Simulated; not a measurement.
Adsorption energy and surface dipole of N on the 1x1 (111) surface of fcc Ag, one in a 2x1 cell, started at the site 'hollow Ag-Ag-Ag over Ag at depth 4.7 Å', worked from the runs' numbers; total energies count from the potentials' own zero.

Calculation: PBE (plane waves to 420 eV, PAW).

Set-up: 9 atoms, 7.1 Å thick at the start under the adsorbate (thin: gaps and levels are the slab's own); mesh 6x12x1; 0.1 eV smearing; dipole correction on; 4 atoms held, the rest relaxed; held to the start's symmetry, so lower structures may exist; spin-polarised, no spin-orbit, no U, no dispersion correction. The starting moment vanished. At the end it is bonded to 3 Ag. In PBE it is, or lies within 0.03 eV of, the lowest of the starts that converged.

| quantity | value |
|---|---|
| slab with the adsorbate | -61103.707 eV |
| clean slab, same cell and mesh | -60723.053 eV |
| reference, ½ N2(g) | -384.013 eV |
| area of the cell | 14.90 Å² |
| change of the step from the bottom to the top vacuum level | 1.796 eV |

Task: What is the adsorption energy against this reference?

Result: E(slab + adsorbate) − E(slab) − E(reference) = 3.36 eV, so in this state the adsorbate is less stable than in the reference, at a coverage of 6.71 a nm².

Task: What dipole does adsorption add to the slab along the outward normal (Helmholtz relation, ε₀ = 0.005526 e/(V·Å))?

Result: p = −ε₀·A·ΔV = -0.148 e·Å = -0.71 D; its negative end points to the vacuum, which raises the vacuum level.
